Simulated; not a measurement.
# Bulk modulus B0 of a hypothetical pyrochlore-lattice Ge, not diamond Ge (Fd-3m, No. 227, 4 atoms in the cell; start COD 1563565) at several levels of theory

The Ge atoms form a network of corner-sharing tetrahedra, not the diamond structure of ordinary germanium, so these values don't describe the real material. The cell swelled from 11.2 Å³/atom at the start. No measured value is used here.

```
level (code)     value (GPa)  cell (Å³/atom)
---------------  -----------  --------------
LDA            51.5           25.54
PBE               …           27.62
PBEsol         48.5           26.26
r²SCAN         49.0           26.28
```

What belongs in the gaps?


- PBE, value (GPa): 41.8

LDA, PBE, PBEsol, r²SCAN: the bulk modulus is −V dP/dV from two relaxed cells at ±2 % in volume. LDA, PBE, PBEsol, r²SCAN: the relaxation could not lower the start's symmetry, so the cell can be a saddle point above a distorted one. Each level is taken at its own relaxed cell. Cutoffs differ between the levels. The program's density-functional and Hartree–Fock values are scalar-relativistic unless marked +SOC, with PAW data made under PBE.
